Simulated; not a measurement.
Input and output of a self-consistent single point for WSi2 (P1, 3 atoms in the cell) (unnamed code)

Level of theory: PBE, PAW files (plane waves; the unnamed code).

Input:

Unnamed-code input:
```yaml
# WSi2
crystal:
  lattice:
    - [-1.60500000, 1.60500000, 3.91500000]
    - [1.60500000, -1.60500000, 3.91500000]
    - [1.60500000, 1.60500000, -3.91500000]
  atoms:
    - { symbol: Si, position: [0.66474000, 0.66076800, -0.00042600] }
    - { symbol: Si, position: [0.32434400, 0.33523900, -0.02756000] }
    - { symbol: W, position: [0.01091600, 0.00399400, 0.02798600] }
kpoints:
  mp_grid: { grid: [7, 7, 9] }
hamiltonian:
  xc: pbe
  pseudopotentials: { paw: { folder: ./paw }, kind: paw }
scf:
  occupations: { method: gaussian, width: 0.136 eV }
output:
  forces: true
  eigenvalues: true
  stress: true
```

Output, abridged:

```
WARN basis.ecutwfc = 420 eV, the default
Pseudopotentials: kind: paw
Pseudopotential: Si, paw, valence charge 4
Pseudopotential: W, paw, valence charge 14
Crystal: 3 atoms, lattice volume = 40.341 Å³
Basis set: ecut = 420 eV, 793 PW (Γ), exchange–correlation on 64×64×64 points (8 copies of the dense FFT grid, shifted against one another)
Bands: 15, of which v1, the nominal top of the filled ones, is band 11 counted from 1 (10 counted from 0)
Symmetry: 1 space group operations
Space group: P1 (ITA 1), of the structure as read, at distance tolerance 3.4e-5 Å
k-points: 221 of 441 (time reversal used)
Initial density: superposition of atomic densities (chi_scale 0.1, normalization cell, long waves kept (reshape's long-wave potential 0.00 eV rms))
Initial wavefunctions: pseudopotential atomic-orbital guess
Eigensolver: davidson
Functional: x = pbe(κ = 0.804, μ = 0.2195149727645171), c = pbe(β = 0.06672455060314922)
SCF iter   1: F=—  HF=-11658.699587 eV  |F-HF|=—  |Δ(HF+E_count)|=         —  Δρ=5.07e-2  dr2=1.04e0  ethr=3.10e-3  ⟨swp⟩=5.5  Hψ=19705  notcnv=0
all-band conjugate gradients solve this SCF's bands
preconditioner: auto → Kerker (q_TF=auto, 2.466 Å⁻¹)
SCF iter   2: F=—  HF=-11658.455323 eV  |F-HF|=—  |Δ(HF+E_count)|=   2.44e-1  Δρ=2.74e-2  dr2=2.44e-1  ethr=3.10e-3  ⟨swp⟩=2.2  Hψ=6193  notcnv=0
SCF iter   3: F=—  HF=-11658.381315 eV  |F-HF|=—  |Δ(HF+E_count)|=   7.40e-2  Δρ=6.69e-3  dr2=1.50e-2  ethr=1.11e-3  ⟨swp⟩=2.8  Hψ=6110  notcnv=0
SCF iter   4: F=—  HF=-11658.376935 eV  |F-HF|=—  |Δ(HF+E_count)|=   4.38e-3  Δρ=6.03e-4  dr2=9.84e-5  ethr=6.80e-5  ⟨swp⟩=2.8  Hψ=5439  notcnv=0
SCF iter   5: F=—  HF=-11658.376916 eV  |F-HF|=—  |Δ(HF+E_count)|=   1.91e-5  Δρ=7.74e-5  dr2=2.04e-6  ethr=4.47e-7  ⟨swp⟩=2.7  Hψ=5509  notcnv=0
SCF iter   6: F=-11658.376916 eV  HF=-11658.376916 eV  |F-HF|=9.36e-9  |Δ(HF+E_count)|=   1.78e-7  Δρ=1.20e-5  dr2=5.56e-8  ethr=4.55e-10  ⟨swp⟩=7.0  Hψ=16952  notcnv=0
SCF 1 converged in 6 iterations: F = -11658.376916 eV  dr2 = 5.56e-8
SCF converged after 6 iterations
Free energy (F): -11658.376916 eV
Harris-Foulkes:  -11658.376916 eV  (|F-HF|=9.36e-9)
Internal energy: -11658.375090 eV  (E = F + TS)
E sigma→0 (E₀):  -11658.376003 eV
Entropy (-TS):   -0.001827 eV (-0.609 meV/atom)
Fermi energy:    16.642972 eV
--- Per-component energies (eV) ---
  E_band       = -81.498698
  E_kinetic    = 514.055242
  E_local      = -893.098947  (includes V_loc(G=0)·N_el)
  E_nonlocal   = 18.548501
  E_hartree    = 388.912037
  E_xc         = -385.397508
  E_vxc        = -333.415084  (∫ρ·V_xc dr)
  E_paw        = -9600.937093  (= ΣΔE_a)
  E_vpaw       = -165.413409  (= ΣTr[D̂ρ^β])
  E_aug_tail   = 0.000221  (compensation charges beyond the density's cutoff)
  E_ewald      = -1700.457543
  E_smearing   = -0.001827  (= −TS)
  E_closure    = 0.000000  (closes the sum)
  Σ components = -11658.376916   (vs F -11658.376916, Δ=0.00e0)
--- Forces (eV/Å), atoms counted from 1 ---
  atom   1  Si     0.14224472     0.06217603     0.43637297
  atom   2  Si     0.53642129     1.07464261    -1.65652780
  atom   3  W     -0.67866370    -1.13681384     1.22018404
  max |Σ_I F_I| component: 2.92e-5 eV/Å
--- Stress (GPa, compression-positive) ---
        6.969544       1.122756      -0.896174
        1.122756       6.367461      -1.768649
       -0.896174      -1.768649       7.358896
  P = ⅓ Tr σ = 6.8986 GPa (68.986 kbar)
  The stress holds the Pulay correction. Without it, at fixed plane waves, as pw.x and ABINIT print it: P = 6.8570 GPa
--- Band table (eV; the first three rows and the last of 221) ---
  k-point 0: bands = ["-57.0711", "-21.3661", "-21.3519", "-21.3193", "2.6332", "9.6786", "12.9245", "13.1660", "13.9561", "14.0082", "17.1095", "19.4076", "19.5358", "19.7489", "19.8006"]
  k-point 1: bands = ["-57.0692", "-21.3876", "-21.3740", "-21.3192", "3.0370", "10.0252", "12.0747", "13.0617", "13.2983", "14.8852", "15.4597", "19.1355", "19.7646", "20.0058", "20.6785"]
  k-point 2: bands = ["-57.0646", "-21.4463", "-21.4302", "-21.3103", "4.1640", "10.6276", "11.3520", "11.6424", "13.4494", "13.5804", "15.0931", "19.5061", "20.2479", "20.3787", "20.7075"]
  k-point 220: bands = ["-57.0615", "-21.4979", "-21.4530", "-21.3047", "5.2455", "9.3308", "10.9900", "12.3744", "13.2654", "13.9865", "14.1977", "19.1507", "19.4480", "20.4181", "20.8203"]
```

The run converged in 6 iterations.

The starting cell has typed, rounded lattice constants, without a prior relaxation at this level. Its atoms were displaced at random from the sites of space group no. 139. Spin-orbit coupling is off. Spin polarisation is off. With a pressure of about 7 GPa the cell is away from its equilibrium volume at this level. Forces in this geometry exceed 1 eV/Å. The unnamed code's pressure includes its estimate of the finite-basis (Pulay) stress.
